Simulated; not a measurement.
# SiC under a change: Si → Mg

Take SiC in the zinc blende structure (space group F-43m, No. 216; a = 4.3797 Å) as the base.

The change: Mg takes the place of Si on all its sites, then cell and atoms are relaxed.

Level of theory: PBE, no SOC, earlier PAW set. Settings: 16×16×16 k-points, 0.05 eV Fermi–Dirac smearing, for the changed cell.

The volume per atom grows by 5.74 Å³ (10.50 Å³ → 16.24 Å³) and the density decreases by 1.31 g/cm³ to 1.86 g/cm³. The lattice parameter a increases by 0.685 Å to 5.065 Å and the space group is still F-43m (No. 216). The band gap becomes zero (base: 1.37 eV).

Final structure:

```xyz
2
Lattice="0.0000 2.5325 2.5325 2.5325 0.0000 2.5325 2.5325 2.5325 0.0000" Properties=species:S:1:pos:R:3 pbc="T T T"
C      3.7988     3.7988     3.7988
Mg     0.0000     0.0000     0.0000
```

Stability against distortions was not tested. As relaxed here, MgC is a hypothetical phase, not in the database extracts checked. All final runs are without spin polarisation.
